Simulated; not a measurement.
The reference is ZnS in the zinc blende structure (space group F-43m, No. 216).

```
ZnS
1.0
    0.00000     2.67846     2.67846
    2.67846     0.00000     2.67846
    2.67846     2.67846     0.00000
S Zn
1 1
Direct
  0.75000   0.75000   0.75000
  0.00000   0.00000   0.00000
```

Cartesian axes are those of the cell as printed.

The values are results of PBEsol, scalar-relativistic without spin-orbit coupling, earlier PAW set, not measurements.

Perturbation: tensor shear ε_xy = +0.46 % (engineering shear γ = 0.0092); the atoms relax in the strained cell.

Task: Predict the stress tensor and what it implies for the stiffness.

Result: Stress of the strained cell less that of the base (GPa, compression positive):
```
   0.00   -0.45    0.00
  -0.45    0.00    0.00
   0.00    0.00    0.00
```

Then −Δσ/γ with γ = 2ε = 0.0092 gives relaxed-ion elastic constants: C66 ≈ 48 GPa.

No phonon test of stability was made.
